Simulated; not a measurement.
Take BaZrO$_{3}$ in the cubic perovskite structure (space group Pm-3m, No. 221) as the base.

```
BaZrO3
1.0
    4.22716     0.00000     0.00000
    0.00000     4.22716     0.00000
    0.00000     0.00000     4.22716
Ba Zr O
1 1 3
Direct
  0.00000   0.00000   0.00000
  0.50000   0.50000   0.50000
  0.50000   0.00000   0.50000
  0.00000   0.50000   0.50000
  0.50000   0.50000   0.00000
```

Cartesian axes are those of the cell as printed.

Method: Kohn–Sham DFT with the PBE functional, run with PAW and 420 eV plane waves, no spin-orbit coupling.

Modification: the cell is stretched by 0.60 % along z with no lateral relaxation; the atoms relax in the strained cell.

Task: Predict the stress tensor and what it implies for the stiffness.

Result: Stress of the strained cell less that of the base (GPa, compression positive):
```
  -0.47    0.00    0.00
   0.00   -0.47    0.00
   0.00    0.00   -1.69
```

Then −Δσ_ii/ε with ε = 0.0060 gives relaxed-ion elastic constants: C33 ≈ 281 GPa, C13 ≈ 78 GPa and C23 ≈ 78 GPa.

No phonon test of stability was made.
